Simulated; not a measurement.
The parent structure is MoS₂ in the 3R-MoS2 type structure (space group R3m, No. 160; a = 3.175 Å, c = 18.586 Å (hexagonal axes); layered, stacked along the Cartesian z axis).

Level of theory: r2SCAN+rVV10, PAW, cutoff 500 eV, spin-orbit coupling left out, earlier PAW set.

Base values:

| Property | Value |
|---|---|
| Volume per atom | 18.03 Å³ |
| Band gap | 1.02 eV |
| Gap character | indirect, T → k = (0.167, -1/2, -0.167) in the run's primitive reciprocal basis |

Now apply this change: a hydrostatic pressure of 7 GPa.

Q: How does this affect the volume per atom?

A: The volume per atom shrinks by 1.77 Å³ to 16.26 Å³.

Q: How does this affect the band gap?

A: The band gap drops by 0.41 eV, from 1.02 eV to 0.61 eV.

Q: Estimate the effect on the gap character.

A: The gap character goes from indirect, T → k = (0.167, -1/2, -0.167) in the run's primitive reciprocal basis to indirect, T → Γ–S₀ (56 % along).

Load acts through the strain it causes; cell and atoms are relaxed under it. Whether these cells are dynamically stable was not tested. Competing high-pressure phases were not computed.
